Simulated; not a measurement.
**KNbO3: carrier doping**

The parent structure is KNbO₃ in the cubic perovskite structure (space group Pm-3m, No. 221; a = 3.986 Å).

Carriers are added at fixed cell with a uniform background; the Fermi–Dirac width is that of 300 K.

Method: PBEsol, PAW, cutoff 420 eV, scalar-relativistic without spin-orbit coupling.

Notes on the quantities. Fermi level from band edge: Fermi level relative to the doped band's edge (positive inside the band; to 0.05 eV).

```csv
case,Fermi level from band edge,gap between the host's bands
undoped,–,1.53 eV
electrons 3.0×10^21 cm⁻³,+0.35 eV,1.70 eV
electrons 5.0×10^21 cm⁻³,+0.50 eV,1.80 eV
electrons 7.0×10^21 cm⁻³,+0.80 eV,1.91 eV
electrons 2.0×10^22 cm⁻³,+1.50 eV,2.55 eV
holes 3.0×10^21 cm⁻³,+0.10 eV,1.63 eV
holes 5.0×10^21 cm⁻³,+0.15 eV,1.69 eV
holes 7.0×10^21 cm⁻³,+0.20 eV,1.76 eV
holes 2.0×10^22 cm⁻³,+0.45 eV,2.19 eV
```

Charged cell with a jellium background: band edges are those of the host's band count, energies are not comparable with the neutral cell, and many-body gap narrowing is missing. Whether these cells are dynamically stable was not tested. Many cubic perovskites are stable only at high temperature; tilts and polar distortions were not tested. This is not the structure that KNbO3 has at room temperature and ambient pressure.
